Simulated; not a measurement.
Consider Ag in the fcc (Cu type) structure (space group Fm-3m, No. 225; a = 4.148 Å; relaxed with 0.1 eV smearing). Axes: x, y, z lie along the cube axes.

The values are results of PBE (PAW, scalar-relativistic without spin-orbit coupling), not measurements.

One thing is altered: the cell is stretched by 1.50 % along z with no lateral relaxation; the atoms relax in the strained cell.

Problem. Predict the new energy relative to the base and stress.

Solution. The energy goes up by 1.3 meV/atom; the stress (xx, yy, zz, yz, xz, xy; compression positive) comes out as (-1.2, -1.2, -1.6, 0.0, 0.0, 0.0) GPa.

Whether these cells are dynamically stable was not tested.
